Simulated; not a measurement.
## A computed series for PbS: thickness series

Take PbS in the rock salt structure (space group Fm-3m, No. 225; a = 6.009 Å) as the base. Axes: x, y, z lie along the cube axes.

Free-standing slabs (2 atom(s) a layer) normal to the z axis with 15 Å of vacuum; in-plane cell held at bulk.

Computed with PBE, spin-orbit coupling left out.

Base values:

- Band gap: 0.49 eV

Task: The aim is a band gap between 0.97 eV and 1.06 eV. Which of these changes reaches it?
A. 7 layers
B. 3 layers
C. 1 layer

Result: B, 3 layers. It gives 1.01 eV; 1 layer gives 0.67 eV; 7 layers gives 0.76 eV. Changes not listed may reach it too

Spin-orbit coupling, missing from the scalar runs, can matter with Pb. Stability against distortions was not tested.
